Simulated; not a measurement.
Input and output of a self-consistent single point for LaAlO3 (R-3c, 10 atoms in the cell) (unnamed code).

Method of the run: HSE06, PAW files made with PBE (plane waves; the unnamed code).

```
LaAlO3
1.0
    2.64707     1.52829     4.30828
   -2.64707     1.52829     4.30828
    0.00000    -3.05658     4.30828
La Al O
2 2 6
Direct
  0.25000   0.25000   0.25000
  0.75000   0.75000   0.75000
  0.00000   0.00000   0.00000
  0.50000   0.50000   0.50000
  0.78173   0.25000   0.71827
  0.21827   0.75000   0.28173
  0.71827   0.78173   0.25000
  0.28173   0.21827   0.75000
  0.25000   0.71827   0.78173
  0.75000   0.28173   0.21827
```

Reference input (self-consistent single point, DFT, HSE06, plane waves, PAW files made with PBE): basis.ecutwfc = 30.9 Ry; kpoints.mp_grid.grid = 4 4 4; hamiltonian.xc = hse06; hamiltonian.pseudopotentials = {kind: paw} (the program's default PAW files); scf.occupations.method = fermi_dirac; scf.occupations.width = 0.0037 Ry. This run's input differs from it in these lines:

Unnamed-code input:
```diff
@@ -18,3 +18,3 @@
 basis:
-  ecutwfc: 30.9 Ry
+  ecutwfc: 21.7 Ry
 kpoints:
```

Output (repeated stretches shortened):

```
   [... inner SCF lines left out ...]
SCF 1 stopped early in 5 iterations: F = -16995.545429 eV  dr2 = 4.23e-4
Functional: x = pbe(κ = 0.804, μ = 0.2195149727645171) + 0.25 (exact − pbe) at short range (hse, ω = 0.20786987370883472 Å⁻¹), c = pbe(β = 0.06672455060314922); HSE06 as pw.x's `hse` composes it (authors' and Libxc's form: `xc: wpbeh`)
Exchange kernel: α = 0.2500, screened, ω = 0.2079 Å⁻¹, Wigner–Seitz truncation, v(0) = 1045.3771 eV·Å³, q-mesh 4×4×4, nearest image of the exchange supercell L = 21.13 Å, pair-density grid 20×20×20, without the augmentation charges, whose exchange [...]
   [... lines left out ...]
hybrid outer 2: dexx = +3.495e-6 eV, tail = 5.94e-8 eV, Δε = 3.61e-3 eV (about 9.19e-5 eV left of the loop's levels), ΔF = 7.19e-3 eV/Å (tail 1.59e-3)
Exchange kernel: α = 0.2500, screened, ω = 0.2079 Å⁻¹, Wigner–Seitz truncation, v(0) = 1045.3771 eV·Å³, q-mesh 4×4×4, nearest image of the exchange supercell L = 21.13 Å, pair-density grid 20×20×20, without the augmentation charges, whose exchange [...]
SCF 4 converged in 2 iterations: F = -17005.469322 eV  dr2 = 4.63e-10
hybrid outer 3: dexx = +1.307e-9 eV, tail = 1.04e-9 eV, Δε = 5.40e-5 eV (about 1.08e-5 eV left of the loop's levels), ΔF = 4.63e-5 eV/Å (tail 6.73e-5)
hybrid SCF converged: 3 outer / 13 inner (+5 warm-up), last move |dexx| = 1.31e-9 eV, tail = 1.04e-9 eV
Stability not checked (fock_operator)
Free energy (F): -17005.469322 eV
Frozen-core exchange: fock
Internal energy: -17005.469322 eV  (E = F + TS)
E sigma→0 (E₀):  -17005.469322 eV
Fermi energy:    13.586437 eV
--- Forces (eV/Å), atoms counted from 1 ---
  atom   1  La    -0.00000000     0.00000000    -0.00000000
  atom   2  La     0.00000000    -0.00000000     0.00000000
  atom   3  Al     0.00000000     0.00000000    -0.00000000
  atom   4  Al    -0.00000000     0.00000000    -0.00000000
   [... lines left out ...]
  atom  10  O      0.04023779    -0.06969390    -0.00000000
--- Stress (GPa, compression-positive) ---
        6.868435       0.000000       0.000000
        0.000000       6.868435       0.000000
        0.000000       0.000000       5.935066
  P = ⅓ Tr σ = 6.5573 GPa (65.573 kbar)
  The stress holds the Pulay correction. Without it, at fixed plane waves, as pw.x and ABINIT print it: P = -13.0162 GPa
```

The run converged, with 18 iterations in all over 4 SCF loops. Against the reference run the free energy rises by 207 meV/atom, the pressure goes from 7.73 to 6.56 GPa, the largest force goes from 0.031 to 0.080 eV/Å and the gap on the mesh goes from 5.472 to 5.461 eV.

The starting cell comes from a database of computed structures (which also holds hypothetical and non-ambient phases and stackings), without a prior relaxation at this level. Its lattice was rescaled by a random factor within 2.5 % of one. The unnamed code's pressure includes its estimate of the finite-basis (Pulay) stress. Without the estimate this run gives -13.02 GPa. The cutoff lies below the one recommended for these files.
